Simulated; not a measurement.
Eu on the Al site (Eu_Al) in wurtzite AlN: one set of geometries, relaxed with PBE, evaluated (PAW, plane waves to 420 eV, 500 eV under r2SCAN) with PBE, r2SCAN.

Cell and caveats: 96-site cell; 2×2×2 shifted k-points; start: the Al site; charged states image-corrected; no Hubbard U; energies good to tenths of an eV; flagged in the runs: a doubtful potential alignment, a host whose relaxation on this sampling wasn't shown to rest, a strain field that reaches the edge of the cell.

| quantity | PBE | r2SCAN |
|---|---|---|
| host gap (eV) | 4.03 | 4.67 |
| ε(+1/0) above the VBM (eV) | 0.12 | not settled |
| ε(0/−1) above the VBM (eV) | 2.41 | 2.85 |
| largest moment on one atom at charge +1 (μB) | 5.79 | 5.95 |
| neutral formation energy against fcc Al, bcc Eu, ferromagnetic (eV) | 3.46 | 3.26 |
| largest moment on one atom at charge 0 (μB) | 5.88 | 5.90 |
| largest moment on one atom at charge −1 (μB) | 6.36 | 6.44 |

PBE narrows the gap by 0.64 eV against r2SCAN and puts the one level settled in both, ε(0/−1), about 0.4 eV lower above the valence-band maximum. At charge +1 the two functionals ended in different spin states (total moment 5.0 μB in PBE, 6.96 μB in r2SCAN), so that row doesn't compare like with like. PBE's ε(+1/0) lies too near the band edge to be told from it at this accuracy.

The program is a quantum-chemistry and plane-wave code.
